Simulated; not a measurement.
Terminations of the (100) surface of rock-salt TaC, measured from the surface 'clean 1x1'. Atoms come from or go to: C: graphite, Cr: bcc Cr, antiferromagnetic, Mg: hcp Mg, Ni: fcc Ni, ferromagnetic, O: ½ O2(g), S: ⅛ S8(g), Ta: bcc Ta, Ti: hcp Ti, W: bcc W, Zr: hcp Zr. ΔE is the energy of forming the row's surface from that one (negative: more stable at these reservoirs); the vacuum level's shift is aligned on the shared bottom. No zero-point or thermal terms. These are constructed structures in small cells; real faces may alloy, dewet or reconstruct in larger ones, and not all known structures of the face are among them. Slabs of six atomic planes plus any added layer, Fermi-Dirac smearing of 0.1 eV. Bottom of the slabs: a bare face, its two planes held. Relaxed from the named starts with such symmetry as they have, on meshes of like density; energies extrapolated to zero smearing; no spin-orbit coupling, no U. Spin-polarised runs, if any, are marked in brackets, and their order is one that fits the cell; the others ran without spin. A dash marks a value that is undefined for that row (no clear gap, or no work function of a gapped slab) or was not read reliably on its mesh.

Method: PBE (plane waves to 420 eV, PAW).

```json
[
 {"surface": "a layer of Ni, one atom over each Ta [spin, 0.2 μB a cell]", "atoms added per 1x1": "+1 Ni", "ΔE per 1x1 (eV)": "?", "shift of the vacuum level (eV)": "0.51", "work function (eV)": "4.24"},
 {"surface": "W on half the Ta sites of the top plane, c(2x2)", "atoms added per 1x1": "-0.5 Ta, +0.5 W", "ΔE per 1x1 (eV)": "0.85", "shift of the vacuum level (eV)": "0.29", "work function (eV)": "3.97"},
 {"surface": "a layer of W, one atom over each Ta", "atoms added per 1x1": "+1 W", "ΔE per 1x1 (eV)": "4.79", "shift of the vacuum level (eV)": "0.92", "work function (eV)": "4.66"},
 {"surface": "W on all Ta sites of the second plane", "atoms added per 1x1": "-1 Ta, +1 W", "ΔE per 1x1 (eV)": "1.70", "shift of the vacuum level (eV)": "0.20", "work function (eV)": "3.90"},
 {"surface": "top plane replaced by CrO [spin, 3.6 μB a cell]", "atoms added per 1x1": "-1 C, +1 Cr, +1 O, -1 Ta", "ΔE per 1x1 (eV)": "?", "shift of the vacuum level (eV)": "-0.57", "work function (eV)": "3.13"},
 {"surface": "clean 1x1", "atoms added per 1x1": "none", "ΔE per 1x1 (eV)": "0.00", "shift of the vacuum level (eV)": "0.00", "work function (eV)": "3.68"},
 {"surface": "Ti on all Ta sites of the top plane", "atoms added per 1x1": "-1 Ta, +1 Ti", "ΔE per 1x1 (eV)": "-0.39", "shift of the vacuum level (eV)": "0.34", "work function (eV)": "4.05"},
 {"surface": "Mg on all Ta sites of the top plane", "atoms added per 1x1": "+1 Mg, -1 Ta", "ΔE per 1x1 (eV)": "?", "shift of the vacuum level (eV)": "0.40", "work function (eV)": "4.14"},
 {"surface": "Zr on all Ta sites of the second plane", "atoms added per 1x1": "-1 Ta, +1 Zr", "ΔE per 1x1 (eV)": "-0.46", "shift of the vacuum level (eV)": "-0.02", "work function (eV)": "3.66"},
 {"surface": "S on all C sites of the second plane (1 C–Ta, 1 S–Ta, 4 Ta–Ta bonds broke)", "atoms added per 1x1": "-1 C, +1 S", "ΔE per 1x1 (eV)": "0.58", "shift of the vacuum level (eV)": "-0.15", "work function (eV)": "3.52"},
 {"surface": "Mg on all Ta sites of the second plane", "atoms added per 1x1": "+1 Mg, -1 Ta", "ΔE per 1x1 (eV)": "2.22", "shift of the vacuum level (eV)": "0.73", "work function (eV)": "4.49"},
 {"surface": "O on half the C sites of the top plane, c(2x2)", "atoms added per 1x1": "-0.5 C, +0.5 O", "ΔE per 1x1 (eV)": "?", "shift of the vacuum level (eV)": "-0.13", "work function (eV)": "3.55"}
]
```

Q: What belongs in the gaps?

A: 
- a layer of Ni, one atom over each Ta [spin, 0.2 μB a cell], ΔE per 1x1 (eV): 2.16
- top plane replaced by CrO [spin, 3.6 μB a cell], ΔE per 1x1 (eV): -1.48
- Mg on all Ta sites of the top plane, ΔE per 1x1 (eV): 2.55
- O on half the C sites of the top plane, c(2x2), ΔE per 1x1 (eV): -0.98
